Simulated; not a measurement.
```yaml
crystal:
  lattice:
    - [4.84609, 0.00000, 0.00000]
    - [0.00000, 4.84609, 0.00000]
    - [2.42305, -2.42305, 3.33958]
  atoms:
    - { symbol: Sr, position: [0.00000, 0.00000, 0.00000] }
    - { symbol: Te, position: [0.50000, 0.50000, 0.00000] }
```

No spin polarisation.

All numbers come from PBE, no spin-orbit coupling. k-mesh 9×9×9 (Γ-centred); smearing 0.05 eV (Fermi–Dirac).

Question: Estimate the electron mass.

Answer: 1.3 mₑ along k, 0.28 mₑ across (at X).

Question: What gap character does the calculation give?

Answer: Indirect, Γ → M.

Question: Estimate the band gap.

Answer: 1.85 eV.

Question: What is the computed smallest direct gap?

Answer: 2.52 eV.

With Te present, leaving out spin-orbit coupling can change the band edges. The cells carry an imposed strain or load. Effective masses come from finite differences of ±0.01 Å⁻¹. Along k means along the line from Γ to the band edge. Whether these cells are dynamically stable was not tested. The cell was made from SrTe in the rock salt structure (space group Fm-3m, No. 225) by this change: biaxial strain +2.00 %, plane normal [001], relaxed out of plane.
